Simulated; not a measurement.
Here is the system:

```xyz
2
Lattice="3.7957 0.0000 0.0000 0.0000 3.7957 0.0000 0.0000 0.0000 3.7957" Properties=species:S:1:pos:R:3 pbc="T T T"
Tl     0.0000     0.0000     0.0000
Br     1.8978     1.8978     1.8978
```

Calculation: r2SCAN+D4 with spin-orbit coupling, rigid bands (plane waves, PAW). Condition of this run: hydrostatic pressure 5 GPa (the target of the relaxation). Geometry: cell and atoms relaxed with r2SCAN+d4, then loaded as said.

Predict the electron conductivity mass (n e² τ/σ) at 300 K, by direction if it differs.

0.27 mₑ.

Predict the hole conductivity mass (n e² τ/σ) at 300 K, by direction if it differs.

0.30 mₑ.

And the band gap?

0.85 eV at this level; semilocal functionals usually fall short of the measured gap.

Rigid bands, one relaxation time for all states, no polarons. Geometry: cell and atoms relaxed with r2SCAN+D4.
